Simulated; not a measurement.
# How the smallest direct gap on the k points sampled of cubic perovskite KMgF3 moves with the method

No measured gap is used here.

```csv
level (code),value (eV)
LDA,7.29
PBE,7.63
r²SCAN,8.56
B3LYP (VWN-RPA form),…
r²SCAN0,11.21
Hartree–Fock,…
G0W0@PBEsol,12.16 ± 0.006
```

Task: Some entries are withheld; supply them.

Result: 
- B3LYP (VWN-RPA form), value (eV): 10.11
- Hartree–Fock, value (eV): 20.03

Computed values are for a static lattice.  A ± on a computed value is a rough bar: the spread of its extrapolation, a floor set from checks against published values, or a statistical error. G0W0@PBEsol: a quasiparticle level at a band edge is in doubt. Values are at the measured cell. Cutoffs and k meshes differ between the levels. The program's density-functional and Hartree–Fock values are scalar-relativistic unless marked +SOC, with PAW data made under PBE.
